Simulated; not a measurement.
A structure of Cu-slab on Co-slab (a run towards one local minimum of the spacing) (facing Cu atop Co, held by symmetry; layers strained to one cell; started ferromagnetic) off equilibrium:

```yaml
crystal:
  lattice:
    - [2.44522, 0.00000, 0.00000]
    - [-1.22261, 2.11762, 0.00000]
    - [0.00000, 0.00000, 32.49000]
  atoms:
    - { symbol: Co, position: [0.33333, 0.66667, 0.27701], spin: 1.7 }
    - { symbol: Co, position: [0.66667, 0.33333, 0.33841], spin: 1.7 }
    - { symbol: Co, position: [0.33333, 0.66667, 0.39982], spin: 1.7 }
    - { symbol: Co, position: [0.66667, 0.33333, 0.46122], spin: 1.7 }
    - { symbol: Cu, position: [0.66667, 0.33333, 0.53269] }
    - { symbol: Cu, position: [0.00000, 0.00000, 0.59613] }
    - { symbol: Cu, position: [0.33333, 0.66667, 0.65957] }
    - { symbol: Cu, position: [0.66667, 0.33333, 0.72300] }
```

Method: PBE+D3(BJ) (plane waves to 420 eV, PAW). Scalar-relativistic, without spin–orbit coupling. Its k-point mesh 21×21×1, Fermi–Dirac width 0.05 eV. A dipole correction is on.

What forces act on the atoms (eV/Å, in the order given)?


| atom | Fx | Fy | Fz |
|---|---|---|---|
| Co1 | 0.000 | 0.000 | 0.176 |
| Co2 | 0.000 | 0.000 | -0.471 |
| Co3 | 0.000 | 0.000 | 0.496 |
| Co4 | 0.000 | 0.000 | -0.551 |
| Cu5 | 0.000 | 0.000 | 0.058 |
| Cu6 | 0.000 | 0.000 | 0.079 |
| Cu7 | 0.000 | 0.000 | -0.067 |
| Cu8 | 0.000 | 0.000 | 0.281 |
